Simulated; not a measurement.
Functionals compared on Cl on the 1x1 (111) surface of fluorite (cut with top plane F), one in a 2x2 cell, started at the site 'top Ca', in the program (plane waves, PAW). The structure was relaxed with PBE; the other rows are single points on it, each with its references at the same level. Cutoff 420 eV (500 eV for r2SCAN). The points keep PBE's geometry, so the relaxation under each other functional is left out.

Host crystal: fluorite, with a band gap (PBE, scalar-relativistic without spin-orbit coupling).

Model: 37-atom slab, 8.0 Å thick at the start under the adsorbate (thin: gaps and levels are the slab's own), 3x3x1 mesh, Fermi-Dirac 0.01 eV, dipole correction, 16 atoms held, the rest relaxed; start symmetry kept, larger cells not searched; spin-polarised, ending with about 1.0 μB a cell, the one unpaired electron of a Cl atom; orders that need a larger cell were not tried, no spin-orbit, no U, no dispersion correction. No gap shows on the mesh, since the threefold symmetry kept leaves the hole of the Cl atom shared between two degenerate p levels; a state of broken symmetry, which may lie lower, was not tried. It is one chosen start, not shown to be the lowest state of the adsorbate. These notes are the PBE run's. r2SCAN: The program's check for a lower electronic state was not made. Adsorption energies are against ½ Cl2(g). A negative adsorption energy means that the adsorbate is more stable on the surface than in its reference.

```json
[
 {"functional": "PBE", "adsorption energy (eV)": "1.32"},
 {"functional": "RPBE", "adsorption energy (eV)": "1.36"},
 {"functional": "r2SCAN", "adsorption energy (eV)": "?"}
]
```

**Question.** Complete the blanks.

**Answer.** 
- r2SCAN, adsorption energy (eV): 1.34

The program is a quantum-chemistry and plane-wave code.
